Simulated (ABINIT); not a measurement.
**Several settings converged on a (001) slab of LiCl (cut from a parent of space group no. 225; 4 atoms in the cell)**

```yaml
crystal:
  lattice:
    - [3.64543, 0.00000, 0.00000]
    - [-3.64543, 3.64543, 0.00000]
    - [0.00000, 0.00000, 16.57769]
  atoms:
    - { symbol: Cl, position: [0.00000, 0.50000, 0.57775] }
    - { symbol: Cl, position: [0.00000, 0.00000, 0.42225] }
    - { symbol: Li, position: [0.00000, 0.00000, 0.57775] }
    - { symbol: Li, position: [0.00000, 0.50000, 0.42225] }
```

Base method: PBEsol, norm-conserving pseudopotentials (PseudoDojo nc-sr-04 PBEsol standard) (plane waves; ABINIT).

Base settings: pseudos = [Cl.upf, Li.upf]; ecut = 37 Ha; occopt = 3; tsmear = 0.05 eV; ngkpt = 4 4 1; nshiftk = 1; shiftk = 0 0 0; potentials = PseudoDojo nc-sr-04 PBEsol standard; nband = 15; kptopt = 1.

The count of work is k-points × plane waves × bands × iterations; it is no time. Core times come from one kind of shared machine, to one figure; runs under 30 s give none.

**The vacuum**

The mesh stays at the base's, so the ladder's end is converged at best in this setting alone.

Only quantities that move along the ladder and can be compared are tabulated.

| vacuum between outermost atoms (Å) | free energy less the last step's (meV/atom) | largest difference of a force vector from the last step's (eV/Å) | gap on the mesh (eV) | count of work / last | core time / last (rough) |
|---|---|---|---|---|---|
| 3.0 | -110.20 | 0.340 | 5.604 | 0.057 | – |
| 5.0 | -4.98 | 0.018 | 5.074 | 0.095 | – |
| 7.0 | -0.09 | 0.001 | 5.158 | 0.13 | 0.2 |
| 14.0 | 0.00 | 0.000 | 5.437 | 0.51 | 0.5 |
| 30.0 | 0.00 | 0.000 | 5.447 | 1.0 | 1 |

Smallest vacuum between outermost atoms (Å) that holds the forces within 0.005 eV/Å of the last step, with all finer ones: 7.0, at 0.13 of the last step's count of work and about 0.2 of the last step's time; the step before is off by 0.018 eV/Å.

Smallest vacuum between outermost atoms (Å) that holds the gap on the mesh within 0.02 eV of the last step, with all finer ones: 14.0; the step before is off by 0.29 eV.

Smallest vacuum between outermost atoms (Å) that holds the free energy within 0.5 meV/atom of the last step, with all finer ones: 7.0, at 0.13 of the last step's count of work and about 0.2 of the last step's time; the step before is off by 5.0 meV/atom.

**The k-point mesh**

Only quantities that move along the ladder and can be compared are tabulated.

```csv
ngkpt,free energy less the last step's (meV/atom),largest difference of a force vector from the last step's (eV/Å),gap on the mesh (eV),count of work / last,core time / last (rough)
3 3 1,10.59,0.009,5.403,0.066,0.06
4 4 1,1.41,0.001,5.437,0.21,0.2
6 6 1,0.04,0.002,5.420,0.42,0.6
8 8 1,0.00,0.000,5.417,0.85,0.8
11 11 1,0.00,0.000,5.416,1.0,1
```

Coarsest ngkpt that holds the free energy within 2 meV/atom of the last step, with all finer ones: 4 4 1, at 0.21 of the last step's count of work and about 0.2 of the last step's time; the step before is off by 11 meV/atom.

Coarsest ngkpt that holds the forces within 0.005 eV/Å of the last step, with all finer ones: 4 4 1, at 0.21 of the last step's count of work and about 0.2 of the last step's time; the step before is off by 0.009 eV/Å.

**The plane-wave cutoff**

The mesh stays at the base's, so the ladder's end is converged at best in this setting alone.

Only quantities that move along the ladder and can be compared are tabulated.

```csv
ecut,free energy less the last step's (meV/atom),count of work / last,core time / last (rough)
18 Ha,835.39,0.19,–
26 Ha,49.64,0.35,0.3
37 Ha,0.09,0.67,1.0
44 Ha,0.00,1.0,1
```

Coarsest ecut that holds the free energy within 2 meV/atom of the last step, with all finer ones: 37 Ha; the step before is off by 50 meV/atom.

On the base run: the starting cell has typed, rounded lattice constants, without a prior relaxation at this level. The slab is cut from that crystal, and its faces are unrelaxed. Its lattice was rescaled by up to half a per cent. Spin polarisation is off, as suits a closed-shell ionic insulator; a gap of a slab can lie between surface states.

Left out of this page: 1 run of the series failed or unconverged.
